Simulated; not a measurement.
The parent structure is SrO in the rock salt structure (space group Fm-3m, No. 225; a = 5.195 Å). Axes: x, y, z lie along the cube axes.

Computed with PBE, without spin-orbit coupling.

For the base:

```
Item                            Result
-----------------------------  -------
Shortest interatomic distance  2.597 Å
```

One thing is altered: tensor shear ε_xy = +1.14 % (engineering shear γ = 0.0228), atoms relaxed at fixed cell.

Q: What does the calculation give for the stress after the change?

A: The stress (xx, yy, zz, yz, xz, xy; compression positive) amounts to (0.01, 0.01, -0.02, 0.00, 0.00, -1.24) GPa.

Q: Estimate the effect on the energy relative to the base.

A: The energy increases by 1.5 meV/atom.

Q: What happens to the shortest interatomic distance?

A: The shortest interatomic distance remains 2.597 Å.

The cells carry an imposed strain or load. Whether these cells are dynamically stable was not tested.
